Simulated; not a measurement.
Start from IrO2 in the rutile structure (space group P4_2/mnm, No. 136; a = 4.4876 Å, c = 3.1617 Å). Axes: x, y, z lie along a, b, c of the conventional cell.

Computed with an electronic-structure code, r2SCAN, PAW, cutoff 500 eV, no spin-orbit coupling, earlier PAW set.

For the base:

The pressure is 0.0 GPa.

It is then changed as follows: uniaxial strain ε_zz = +0.79 %, all other strain components held at zero; the atoms relax in the strained cell.

**Question.** Estimate the effect on the energy relative to the base.

**Answer.** The energy goes up by 1.4 meV/atom.

**Question.** Estimate the effect on the pressure.

**Answer.** The pressure (mean of the normal stresses, compression positive) goes from zero to -2.8 GPa.

Without a gap, meshes like the base's 11×11×15 leave anisotropic stresses uncertain by several tenths of a GPa, and small strain energies with them. No phonon test of stability was made. No Hubbard U is applied, and correlation can decide whether such a compound is a metal. The final runs are not spin-polarised.
